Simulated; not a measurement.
Surface energy of the (111) surface of cubic ZrO2 (a high-symmetry phase, unstable at 0 K and held by its symmetry) in its 1x1 cell (cut with top plane O, bottom plane O), outermost plane spacing 0.74 Å in the ideal cut, worked from total energies, which count from the potentials' own zero.

Calculation: PBE (plane waves to 420 eV, PAW).

Model: 15-atom slab, O10Zr5, 13.3 Å thick at the start, 8x8x1 mesh, Fermi-Dirac 0.025 eV, dipole correction, all atoms relaxed; held to the start's symmetry, so lower structures may exist; no spin, no spin-orbit, no U.

```csv
quantity,value
"slab, O10Zr5",-26617.9179 eV
"bulk cell, O2Zr, on the slab's in-plane mesh",-5323.8203 eV
area of one face,11.333 Å²
```

Q: What surface energy follows, as the mean over the slab's two faces?

A: the slab holds N = 5 bulk cells, so E(slab) − N·E(bulk) = 1.184 eV. Divided by 2A = 22.67 Å² this is 52.2 meV/Å², and with 1 eV/Å² = 16.02 J/m², γ = 0.84 J/m².
